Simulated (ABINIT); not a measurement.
ABINIT run on TiAu (Pmma, 4 atoms in the cell): self-consistent single point

Method of the run: PBEsol, PAW (JTH v2.0 PBE PAW, files made for PBE) (plane waves; ABINIT).

This input was run:

```
# TiAu, JTH v2.0 PBE PAW
pp_dirpath "./"
pseudos "Ti.GGA_PBE-JTH.xml, Au.GGA_PBE-JTH.xml"
acell 8.5825502430 5.4957052951 9.2007835933
rprim
         1.0000000000    0.0000000000    0.0000000000
         0.0000000000    1.0000000000    0.0000000000
         0.0000000000    0.0000000000    1.0000000000
natom 4
ntypat 2
znucl 22 79
typat 1 1 2 2
xred
         0.2500000000    0.0000000000    0.8201900000
         0.7500000000    0.0000000000    0.1798100000
         0.2500000000    0.5000000000    0.3241100000
         0.7500000000    0.5000000000    0.6758900000
ecut 816 eV
pawecutdg 1633 eV
pawxcdev 0
ixc -116133
nsppol 2
spinat
      0 0 1
      0 0 1
      0 0 0
      0 0 0
occopt 3
tsmear 0.05 eV
nband 31
kptopt 1
ngkpt 5 7 4
nshiftk 1
shiftk 0 0 0
nstep 100
tolvrs 1.0e-12
prtwf 0
prtden 0
enunit 1
```

Log, with long lists cut:

```
 Symmetries : space group Pm m a (# 51); Bravais oP (primitive ortho.)

 -outvars: echo values of preprocessed input variables --------
            acell      8.5825502430E+00  5.4957052951E+00  9.2007835933E+00 Bohr
             ecut      2.99874495E+01 Hartree
           enunit           1
              ixc     -116133
         kptrlatt        5    0    0      0    7    0      0    0    4
          kptrlen      3.68031344E+01
            natom           4
            nband          31
            ngfft          45      30      48
          ngfftdg          60      40      72
             nkpt          36
           nspden           2
           nsppol           2
            nstep         100
             nsym           8
           ntypat           2
           occopt           3
        pawecutdg      6.00116484E+01 Hartree
         pawxcdev           0
          spgroup          51
           spinat      0.0000000000E+00  0.0000000000E+00  1.0000000000E+00
                       0.0000000000E+00  0.0000000000E+00  1.0000000000E+00
                       0.0000000000E+00  0.0000000000E+00  0.0000000000E+00
                       0.0000000000E+00  0.0000000000E+00  0.0000000000E+00
           tolvrs      1.00000000E-12
           tsmear      1.83746627E-03 Hartree
            typat      1  1  2  2
           useylm           1
             xred      2.5000000000E-01  0.0000000000E+00  8.2019000000E-01
                       7.5000000000E-01  0.0000000000E+00  1.7981000000E-01
                       2.5000000000E-01  5.0000000000E-01  3.2411000000E-01
                       7.5000000000E-01  5.0000000000E-01  6.7589000000E-01
            znucl       22.00000   79.00000

== DATASET  1 ==================================================================

 Real(R)+Recip(G) space primitive vectors, cartesian coordinates (Bohr,Bohr^-1):
 R(1)=  8.5825502  0.0000000  0.0000000  G(1)=  0.1165155  0.0000000  0.0000000
 R(2)=  0.0000000  5.4957053  0.0000000  G(2)=  0.0000000  0.1819603  0.0000000
 R(3)=  0.0000000  0.0000000  9.2007836  G(3)=  0.0000000  0.0000000  0.1086864
 Unit cell volume ucvol=  4.3397489E+02 bohr^3
 Angles (23,13,12)=  9.00000000E+01  9.00000000E+01  9.00000000E+01 degrees

 Coarse grid specifications (used for wave-functions):

 getcut: wavevector=  0.0000  0.0000  0.0000  ngfft=  45  30  48
         ecut(hartree)=     29.987   => boxcut(ratio)=   2.07970

 Fine grid specifications (used for densities):

 getcut: wavevector=  0.0000  0.0000  0.0000  ngfft=  60  40  72
         ecut(hartree)=     60.012   => boxcut(ratio)=   2.00471

   5.58409404E+03                                ecore*ucvol(ha*bohr**3)

_setup2: Arith. and geom. avg. npw (full set) are    3403.636    3403.625

--- !BeginCycle
solver: {iscf: 17, nstep: 100, nline: 4, wfoptalg: 10, }
tolerances: {tolvrs: 1.00E-12, }
...

     iter   Etot(hartree)     deltaE(h) residm    nres2    magn
 ETOT  1  -182.34108571644    -1.82E+02 1.30E+01 9.06E+01 0.505
 ETOT  2  -185.98720339148    -3.65E+00 2.24E-01 1.68E+02 0.257
 ETOT  3  -185.66329541488     3.24E-01 1.01E-01 1.71E+01 0.721
 ETOT  4  -185.64705947821     1.62E-02 1.28E-01 5.61E+00 0.940
 ETOT  5  -185.64392906603     3.13E-03 6.00E-02 1.05E+00 1.126
 ETOT  6  -185.64726458761    -3.34E-03 3.75E-02 3.68E-01 1.136
   [... 23 lines left out ...]
 ETOT 30  -185.64874459026    -8.53E-13 4.98E-05 1.49E-11 1.229
 ETOT 31  -185.64874459026     6.54E-13 5.18E-05 1.31E-11 1.229
 ETOT 32  -185.64874459026    -7.96E-13 3.92E-05 4.17E-12 1.229
 ETOT 33  -185.64874459026    -1.99E-13 5.03E-05 1.04E-12 1.229
 ETOT 34  -185.64874459027    -7.11E-13 3.15E-05 9.06E-13 1.229

 At SCF step   34       nres2   =  9.06E-13 < tolvrs=  1.00E-12 =>converged.

 Cartesian components of stress tensor (hartree/bohr^3)
  sigma(1 1)= -9.75530519E-05  sigma(3 2)=  0.00000000E+00
  sigma(2 2)= -6.89917934E-05  sigma(3 1)=  0.00000000E+00
  sigma(3 3)= -9.36602912E-05  sigma(2 1)=  0.00000000E+00

 Integrated electronic and magnetization densities in atomic spheres:
 Radius=ratsph(iatom), smearing ratsm=  0.0000. Diff(up-dn)=approximate z local magnetic moment.
 Atom    Radius    up_density   dn_density  Total(up+dn)  Diff(up-dn)
    1   2.30803     5.314582     4.837758     10.152340     0.476825
    2   2.30803     5.314582     4.837758     10.152340     0.476825
    3   2.50870     4.834969     4.821868      9.656837     0.013102
    4   2.50870     4.834969     4.821868      9.656837     0.013102
  Sum:             20.299103    19.319251     39.618353     0.979852
 Total magnetization (from the atomic spheres):             0.979852
 Total magnetization (exact up - dn):                       1.228841

 ----iterations are completed or convergence reached----

 reduced coordinates (array xred) for    4 atoms
       0.250000000000      0.000000000000      0.820190000000
       0.750000000000      0.000000000000      0.179810000000
       0.250000000000      0.500000000000      0.324110000000
       0.750000000000      0.500000000000      0.675890000000
 cartesian forces (eV/Angstrom) at end:
    1     -0.00000000000000    -0.00000000000000    -0.17667483524268
    2     -0.00000000000000    -0.00000000000000     0.17667483524268
    3     -0.00000000000000    -0.00000000000000    -0.13265715316407
    4     -0.00000000000000    -0.00000000000000     0.13265715316407
 frms,max,avg= 9.0196007E-02 1.7667484E-01   0.000E+00  0.000E+00  0.000E+00 e/A
 length scales=  8.582550243000  5.495705295100  9.200783593300 bohr
              =  4.541689980174  2.908201987294  4.868844978743 angstroms
 Fermi (or HOMO) energy (eV) =   8.72564   Average Vxc (eV)= -11.84888
 Eigenvalues (   eV  ) for nkpt=  36  k points, SPIN UP:
 kpt#   1, nband= 31, wtk=  0.00714, kpt=  0.0000  0.0000  0.0000 (reduced coord)
 -48.34952  -48.29794  -24.85097  -24.78860  -24.64860  -24.59842  -24.48461  -24.44621
  -0.49220    1.82309    1.93019    2.11748    2.20435    3.91359    4.04015    4.11173
   4.58569    4.69910    4.79967    5.72518    7.28058    8.13131    8.23777    8.43040
   8.43834   10.26836   10.63624   10.72779   11.03108   11.18097   11.62946
 prteigrs : prtvol=0 or 1, do not print more k-points.

 Eigenvalues (   eV  ) for nkpt=  36  k points, SPIN DOWN:
 kpt#   1, nband= 31, wtk=  0.00714, kpt=  0.0000  0.0000  0.0000 (reduced coord)
 -47.89911  -47.84893  -24.35250  -24.33141  -24.21882  -24.08701  -24.07519  -24.03687
  -0.37785    1.86443    1.98204    2.17602    2.27760    3.93558    4.06464    4.12956
   4.59666    4.73292    4.81335    5.82326    7.50159    8.38586    8.77614    9.02331
   9.17005   10.86945   10.92346   11.01391   11.31488   11.46108   11.88242
 prteigrs : prtvol=0 or 1, do not print more k-points.

--- !EnergyTerms
comment             : Components of total free energy in Hartree
kinetic             :  3.30958129257009E+01
hartree             :  2.85569351083023E+01
xc                  : -1.25748664658882E+01
Ewald energy        : -1.60308769053037E+02
psp_core            :  1.28673204520515E+01
local_psp           : -9.22315869926492E+01
spherical_terms     :  4.94750043422534E+00
internal            : -1.85647653591294E+02
'-kT*entropy'       : -1.09040990405066E-03
total_energy        : -1.85648744001198E+02
total_energy_eV     : -5.05175923614347E+03
...

-Cartesian components of stress tensor (GPa)         [Pressure=  2.5518E+00 GPa]
- sigma(1 1)= -2.87010939E+00  sigma(3 2)=  0.00000000E+00
- sigma(2 2)= -2.02980830E+00  sigma(3 1)=  0.00000000E+00
- sigma(3 3)= -2.75558044E+00  sigma(2 1)=  0.00000000E+00

 Calculation completed.
```

The run converged in 34 iterations.

The starting cell comes from a database of computed structures (which also holds hypothetical and non-ambient phases and stackings), without a prior relaxation at this level. Its lattice was rescaled by a random factor within 2.5 % of one. The magnetic order is the one reached from the typed start; others were not searched systematically. The potentials were made for another functional than the one used.

Cost on one core of a shared machine: roughly 10 min.
